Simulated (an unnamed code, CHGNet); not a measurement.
PbSe (Cmcm, No. 63, 4 atoms in the cell; start mp-1063670; high-pressure phase, here relaxed at zero pressure): volume per atom by level of theory

No measured value is used here.

| level (code) | value (Å³/atom) |
|---|---|
| CHGNet-r²SCAN | 30.34 |
| LDA (unnamed code) | 26.69 |
| PBE (unnamed code) | 30.19 |
| PBE-D3(BJ) (unnamed code) | 28.06 |
| PBE-D4 (unnamed code) | 28.06 |
| r²SCAN-D4 (unnamed code) | 28.82 |
| r²SCAN+rVV10 (unnamed code) | 28.41 |
| HSE06 (unnamed code) | 29.45 |

Density-functional levels without +SOC have no spin–orbit coupling. CHGNet-r²SCAN: the cell has another shape than the first-principles one, perhaps another minimum in the same group. CHGNet-r²SCAN, LDA, PBE, PBE-D3(BJ), PBE-D4, r²SCAN-D4, r²SCAN+rVV10, HSE06: the relaxation could not lower the start's symmetry, so the cell can be a saddle point above a distorted one. PBE-D4: a distance lies near a switch of the dispersion term, which can move the cell. K meshes differ between the levels. The unnamed code's density-functional and Hartree–Fock values are scalar-relativistic unless marked +SOC, with PAW data made under PBE.

Machine-learned potentials (CHGNet-r²SCAN) are trained on DFT data: a solid inside that data is no test of them.

A start named mp-… is a Materials Project structure, which need not be a measured phase.

The unnamed code is an electronic-structure program.
